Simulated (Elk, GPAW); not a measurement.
A GPAW input for a self-consistent single point of Pt₃Ti (P1, 4 atoms in the cell) (DFT PBE, plane waves, GPAW PAW datasets PBE (gpaw-data 1.0.1)):

```python
from ase import Atoms
from ase.units import GPa
from gpaw import GPAW

atoms = Atoms(['Ti', 'Pt', 'Pt', 'Pt'],
              cell=[[3.841600, 0.000000, 0.000000],
                    [0.000000, 3.841600, 0.000000],
                    [0.000000, 0.000000, 3.841600]],
              positions=[[-0.024194, 0.052795, 0.049184],
                         [0.039265, 1.876629, 1.890209],
                         [1.876084, 0.039361, 1.893213],
                         [1.950446, 1.872815, 0.008993]],
              pbc=True)

calc = GPAW(mode={'name': 'pw', 'ecut': 850},
            xc='PBE',
            kpts=(5, 5, 5),
            occupations={'name': 'methfessel-paxton', 'width': 0.1, 'order': 0},
            nbands=-12,
            convergence={'density': 1e-05},
            symmetry={'symmorphic': False, 'tolerance': 0.0005},
            maxiter=120,
            txt='-')

atoms.calc = calc

energy = atoms.get_potential_energy()
print('Energy (eV):', round(energy, 6))
forces = atoms.get_forces()
print('Forces (eV/Ang):')
print(forces.round(5))
stress = atoms.get_stress()
print('Stress (GPa, Voigt):', (stress / GPa).round(4))
```

Q: Translate this input to Elk.

A: One input that does it (others would too):

```
tasks
  0

xctype
  20

rgkmax
  7.5

gmaxvr
  14.0

nxlo
  2

lorbcnd
  .true.

lmaxi
  3

stype
  0

swidth
  0.00367493

scale
  1.889726125

avec
    3.8416000000    0.0000000000    0.0000000000
    0.0000000000    3.8416000000    0.0000000000
    0.0000000000    0.0000000000    3.8416000000

sppath
  'species/'

atoms
  2   : nspecies
  'Ti.in'   : spfname
  1   : natoms; atposl, bfcmt below
  -0.0062980000  0.0137430000  0.0128030000    0.0 0.0 0.0
  'Pt.in'   : spfname
  3   : natoms; atposl, bfcmt below
  0.0102210000  0.4885020000  0.4920370000    0.0 0.0 0.0
  0.4883600000  0.0102460000  0.4928190000    0.0 0.0 0.0
  0.5077170000  0.4875090000  0.0023410000    0.0 0.0 0.0

ngridk
  5 5 5
```

Basis, cutoffs, solver keys and any potentials are the target program's own. This input uses DFT, PBE, all-electron FP-LAPW, Elk's shipped species files, APW+lo basis with extra local orbitals.

The starting cell has typed, rounded lattice constants, without a prior relaxation at this level. Its atoms were displaced at random from the sites of space group no. 221. For this run, on top of that: lattice scaled by 0.98.
